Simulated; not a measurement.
GaN (R3m), the program with PBE with spin-orbit coupling, rigid bands: Condition of this run: uniaxial stress along [111] of -20 GPa (compression positive) (the target of the relaxation). band gap 1.23 eV, N_c = 1.32e18 cm⁻³ and N_v = 6.33e19 cm⁻³ at 300 K, conductivity masses of 0.142 mₑ (electrons) and 0.851 mₑ (holes). Take k_BT = 0.02585 eV.

### Question
Find the intrinsic carrier density and the intrinsic Fermi level.

### Answer
n_i = √(N_c N_v) exp(−E_g/2k_BT) = 9.14e18 × exp(−23.79) = 4.3e8 cm⁻³. The level lies (k_BT/2) ln(N_v/N_c) = 50 meV from mid-gap (positive towards the conduction band). Each 0.1 eV added to the gap lowers n_i by a factor of 6.9.

### Question
A film of it is 8 nm thick. Estimate the confinement energies in an infinite well.

### Answer
ħ²π²/(2m t²) = 0.376 eV·nm²/(m/mₑ × t²) gives 41.4 meV for electrons and 6.90 meV for holes, so the gap would widen to about 1.28 eV. Finite barriers and nonparabolic bands lower this, and with several valleys or bands the heaviest mass along the normal sets the lowest level, not this average.

### Question
What built-in voltage has an abrupt junction with N_A = 1e17 and N_D = 1e17 cm⁻³, all dopants ionised?

### Answer
V_bi = E_g/e − (k_BT/e) ln(N_c N_v/(N_A N_D)) = 1.23 − 0.02585 × 9.03 = 1.00 V. It follows the computed gap one for one.

Rigid, parabolic bands with the computed gap; masses take one relaxation time for all states. Geometry: cell and atoms relaxed with PBEsol.
